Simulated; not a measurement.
Base system: ZnS in the zinc blende structure (space group F-43m, No. 216; a = 5.443 Å). Axes: x, y, z lie along the cube axes.

Computed with DFT with PBE, PAW potentials and a 420 eV plane-wave cutoff, no SOC, earlier PAW set.

Before the change:

The valence-band top at Γ is 0.00, 0.00, 0.00 eV and the pressure is 0.01 GPa. The gap character is direct at Γ.

Modification: uniaxial strain ε_xx = −5.50 %, all other strain components held at zero, atoms relaxed at fixed cell.

Task: What happens to the valence-band top at Γ, pressure, hole mass and gap character?

Result: The valence-band top at Γ (three highest levels, from the VBM) goes from 0.00, 0.00, 0.00 eV to 0.00, -0.18, -0.18 eV; the pressure (mean of the normal stresses, compression positive) increases by 4.367 GPa (0.01 GPa → 4.37 GPa); the hole mass comes out as 0.20 mₑ along x, 0.65 mₑ across (at Γ); the gap character remains direct at Γ.

Effective masses come from finite differences of ±0.01 Å⁻¹. Whether these cells are dynamically stable was not tested. k-point labels follow each cell's own Brillouin zone.
